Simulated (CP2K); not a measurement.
Band structure of HgI (I4/mmm, 4 atoms in the cell).

```xyz
4
Lattice="6.8919 0.0000 0.0000 3.1615 6.1240 0.0000 -5.0267 -3.0620 3.5853" Properties=species:S:1:pos:R:3 pbc="T T T"
Hg     8.9318     5.4408     0.0000
Hg     1.1216     0.6832     0.0000
I      6.5791     4.0076     0.0000
I      3.4742     2.1163     0.0000
```

Method of the run: LDA (Pade form), GPW, DZVP-MOLOPT-SR-GTH basis, GTH-PADE potentials (GTH_POTENTIALS) (CP2K).

Settings: CUTOFF = 500 Ry; REL_CUTOFF = 60 Ry; SMEAR/METHOD = FERMI_DIRAC; ELECTRONIC_TEMPERATURE = 232.09 K; KPOINTS/SCHEME = MONKHORST-PACK 5 5 5; XC_FUNCTIONAL = PADE; Hg/BASIS_SET = DZVP-MOLOPT-SR-GTH-q12; Hg/POTENTIAL = GTH-PADE-q12; I/BASIS_SET = DZVP-MOLOPT-SR-GTH-q7; I/POTENTIAL = GTH-PADE-q7; METHOD = GPW; EPS_DEFAULT = 1e-10; EXTRAPOLATION = USE_GUESS; NGRIDS = 5.

The starting cell comes from a database of computed structures (which also holds hypothetical and non-ambient phases and stackings), without a prior relaxation at this level. Spin-orbit coupling is off. Values carry the incompleteness of an atom-centred basis.

Problem. Predict the gap along the standard path and the places of the band edges.

Solution. The gap along the path is 1.49 eV, from a point between Z and S1 to a point between Γ and Z; the smallest direct gap on it is 1.85 eV.

Levels in eV from the top of the valence band on the SCF mesh, bands 16 to 20:
```csv
point,16,17,18,19,20
Γ,-1.18,-1.18,-0.63,-0.63,3.07
X,-1.84,-1.62,-1.13,-0.52,2.84
Y,-1.61,-1.46,-0.78,-0.50,2.83
S,-0.99,-0.39,-0.32,0.00,3.12
Z,-1.69,-0.80,-0.23,-0.23,2.40
S1,-0.99,-0.39,-0.32,0.00,3.12
N,-0.71,-0.63,-0.52,-0.08,2.22
P,-2.23,-0.77,-0.77,-0.48,1.60
Y1,-1.61,-1.46,-0.78,-0.50,2.83
```

Higher empty bands are left out: an atom-centred basis made for the valence describes them poorly.
